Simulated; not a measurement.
Take HgTe in the zinc blende structure (space group F-43m, No. 216; a = 6.651 Å) as the base.

The other end (x = 1) is AuTe in the zinc blende structure (space group F-43m, No. 216; a hypothetical phase, not in the database extracts checked): 30.89 Å³/atom, gap zero; this end may not be an ambient phase.

Level of theory: PBE (plane waves to 420 eV, PAW, no SOC).

The change: Au replaces 50.0 % of the Hg, ordered in a cell of 8 atoms (starting symmetry P-4m2) and fully relaxed.

Tabulated Pauling electronegativity and covalent radius: Hg 2.00, 1.32 Å; Au 2.54, 1.36 Å.

Starting cell:

```xyz
8
Lattice="0.0000 -3.2342 -3.2342 0.0000 -3.2342 3.2342 -12.9368 0.0000 0.0000" Properties=species:S:1:pos:R:3 pbc="T T T"
Te    -8.0855    -1.6171    -1.6171
Te    -4.8513    -1.6171     1.6171
Te    -1.6171    -1.6171    -1.6171
Te   -11.3197    -1.6171     1.6171
Au     0.0000     0.0000     0.0000
Hg    -9.7026    -3.2342     0.0000
Hg    -6.4684    -3.2342     3.2342
Au    -3.2342    -3.2342     0.0000
```

Q: What does the calculation give for the mean first-shell distances and deviation of the volume from the linear after the change?

A: The mean first-shell distances is Hg–Te 2.870 Å (end compound 2.880 Å), Au–Te 2.725 Å (end compound 2.717 Å); the deviation of the volume from the linear (Vegard-type) interpolation comes out as -0.6 %.

Each cell is one ordered arrangement of few atoms, which overstates ordering effects compared with a random alloy. Spin-orbit coupling, missing from the scalar runs, can matter with Hg and Te. Stability against distortions was not tested. The final runs are not spin-polarised. An odd electron count without spin: AuTe.

The program is a quantum-chemistry and plane-wave code.
